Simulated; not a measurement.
Consider BeSe in the zinc blende structure (space group F-43m, No. 216; a = 5.129 Å). Axes: x, y, z lie along the cube axes.

Calculations: unnamed code, PBEsol, PAW, cutoff 420 eV, without spin-orbit coupling, earlier PAW set.

Before the change:

The smallest direct gap is 4.29 eV and the pressure is 0.00 GPa.

One thing is altered: biaxial strain −3.91 %, plane normal [111], relaxed out of plane (Cartesian); in-plane vectors clamped, the third vector and the atoms free.

Estimate the effect on the smallest direct gap, out-of-plane strain and pressure.

The smallest direct gap shrinks by 0.44 eV (4.29 eV → 3.85 eV); the out-of-plane strain comes out as +1.67 %; the pressure (mean of the normal stresses, compression positive) goes from zero to 5.76 GPa.

No phonon test of stability was made.
